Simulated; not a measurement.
Start of a relaxation of (K,Na)(Nb,Ta)O3 alloy cell KNa3Nb2Ta2O12 (perovskite start), prepared with a machine-learned potential:

```xyz
20
Lattice="4.0012 4.0415 0.0016 -4.0173 4.0577 0.0031 -0.0014 0.0046 7.9774" Properties=species:S:1:pos:R:3 pbc="T T T"
K      0.0189    -0.0196     0.0011
Na     0.1263    -0.1870     4.0209
Na     0.1165     3.8565    -0.0505
Na     0.1053     3.8353     4.0486
Nb     2.0596     1.9569     2.0210
Ta     2.0432     1.9745     5.9829
Nb    -1.9326     1.9852     2.0232
Ta    -1.9845     1.9832     5.9874
O      1.9901     2.1649    -0.0155
O      1.8419     2.0953     4.0022
O     -2.1128     2.0577    -0.0152
O     -1.9772     2.2163     4.0018
O     -2.2203     4.1510     2.0021
O     -1.9261     4.1264     6.0147
O      2.0922     4.1447     2.0881
O      1.8645     4.1198     5.9161
O     -0.0500     2.3239     1.9108
O     -0.0304     2.0240     6.0281
O     -0.0553     6.0547     2.0861
O     -0.0391     6.2542     5.8725
```

Calculation: PBE (plane waves to 420 eV, PAW). No spin–orbit coupling; the runs are not spin-polarised. Its k-point mesh 4×4×3, Fermi–Dirac width 0.01 eV.

Held fixed: nothing of the cell; free forces relaxed under 0.03 eV/Å.

Problem. What does it relax into, and how much energy is released?

Solution. The energy falls by 0.087 eV, and the end has space group P1.

```xyz
20
Lattice="3.9822 3.9832 0.0029 -4.0112 4.0119 0.0239 -0.0209 0.0264 7.9328" Properties=species:S:1:pos:R:3 pbc="T T T"
K      0.0115     0.0003    -0.0173
Na     0.1164    -0.0994     3.8972
Na     0.1162     3.9224    -0.0822
Na     0.1047     3.9034     3.9073
Nb     2.0679     1.9162     1.9748
Ta     2.0043     1.9994     5.9087
Nb    -1.9077     1.9554     1.9729
Ta    -1.9864     2.0265     5.9217
O      2.0497     2.1442     0.0386
O      1.7189     1.9537     3.9936
O     -2.2097     1.9143     0.0474
O     -1.9166     2.2357     4.0030
O     -2.2340     4.0704     1.9774
O     -1.9823     4.0856     6.1143
O      2.1485     4.0647     2.2006
O      1.8548     4.0733     5.8621
O     -0.0568     2.2937     1.8589
O     -0.0632     2.0566     6.1208
O     -0.0729     5.8778     2.2091
O     -0.0795     6.1642     5.8157
```
